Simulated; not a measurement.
## Worked sum: formation energy of CsPbBr3 (cubic perovskite, Pm-3m) from the elements

This concerns the formation energy of CsPbBr3 (cubic perovskite, Pm-3m) from the elements. Reaction: 3 Br (Cmce) + Cs (bcc) + Pb (fcc) → CsPbBr3 (cubic perovskite). Negative: the products are lower in energy. The value is per atom of the solid.

CsPbBr3 (cubic perovskite, Pm-3m), 5 atoms in the cell. This is the high-temperature phase, held cubic by symmetry here; the orthorhombic phase with tilted octahedra is the stable one at low temperature. Conventional cell: a = b = c = 5.9227 Å, α = β = γ = 90.00°.

Setting: static, neutral cells (PAW) whose structures rest at the PBE+D3(BJ) level. The program runs with its default PAW set. Other levels take these structures. The lattices are those relaxed with PBE+D3(BJ), so at other levels the solids can be strained, which adds to the spread. The r2SCAN runs had a D4 dispersion term, which is taken off here; the LDA runs had none. The runs are scalar-relativistic, without spin-orbit coupling.

Total energies of the cells in eV, at zero smearing width. They compare only within one column; the weights balance every element.

```csv
cell,atoms,weight,r2SCAN,LDA
CsPbBr3 (cubic perovskite),5,+4/3,-25992.75751,-25194.86667
Br (Cmce),4,−1,-11171.39961,-10775.27281
Cs (bcc),1,−4/3,-5685.91527,-5504.85290
Pb (fcc),1,−4/3,-11920.85511,-11602.34514
```

r2SCAN: 4/3 × (-25992.75751) − (-11171.39961) − 4/3 × (-5685.91527) − 4/3 × (-11920.85511) = -9.917 eV; dividing by 6.6667 atoms gives -1.49 eV/atom.

LDA: 4/3 × (-25194.86667) − (-10775.27281) − 4/3 × (-5504.85290) − 4/3 × (-11602.34514) = -8.285 eV; dividing by 6.6667 atoms gives -1.24 eV/atom.

What follows from the r2SCAN value: A formula unit of cubic CsPbBr3 has 5 atoms, so it forms with -1.4875 × 5 = -7.438 eV, or -717.7 kJ/mol at 96.485 kJ/mol per eV.
